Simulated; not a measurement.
Starting structure for the (11-22) surface of hcp Sc in its 1x1 cell, outermost plane spacing 1.40 Å in the ideal cut.

```
CELL_PARAMETERS angstrom
      5.75014     0.00000     0.00000
      0.00000     6.14017     0.00000
      0.00000     0.00000    26.00000
ATOMIC_POSITIONS crystal
  Sc 0.33333 0.82308 0.31203
  Sc 0.16667 0.32308 0.31203
  Sc 0.83333 0.96925 0.36573
  Sc 0.66667 0.46925 0.36573
  Sc 0.33333 0.11541 0.41944
  Sc 0.16667 0.61541 0.41944
  Sc 0.83333 0.26158 0.47315
  Sc 0.66667 0.76158 0.47315
  Sc 0.33333 0.40774 0.52685
  Sc 0.16667 0.90774 0.52685
  Sc 0.83333 0.55391 0.58056
  Sc 0.66667 0.05391 0.58056
  Sc 0.33333 0.70008 0.63427
  Sc 0.16667 0.20008 0.63427
  Sc 0.83333 0.84624 0.68797
  Sc 0.66667 0.34624 0.68797
```

These are PBE (plane waves to 420 eV, PAW) values and carry that method's errors.

Model: 16-atom slab, 9.8 Å thick at the start (thin: gaps and levels are the slab's own), 7x6x1 mesh, Fermi-Dirac 0.1 eV, dipole correction, all atoms relaxed; symmetry of the start imposed; no spin, no spin-orbit, no U.

### Question
Which atoms move most when this structure relaxes, how far, and what energy is gained?

### Answer
the energy falls by 0.19 eV. Moves over a fifth of the largest (Å, atoms counted from 1):

```csv
atom,Δx,Δy,Δz
Sc1,0.05,0.12,0.17
Sc2,-0.05,0.12,0.17
Sc15,0.05,-0.12,-0.17
Sc16,-0.05,-0.12,-0.17
Sc3,0.06,-0.02,0.05
Sc4,-0.06,-0.02,0.05
Sc13,0.06,0.02,-0.05
Sc14,-0.06,0.02,-0.05
```

Path of the relaxation:

```
step  E − E_final (eV)  largest force component (eV/Å)
----  ----------------  ------------------------------
1                0.191                           0.421
2                0.013                           0.066
3                0.003                           0.029
4                0.003                           0.048
5                0.000                           0.011
6                0.000                           0.011
```
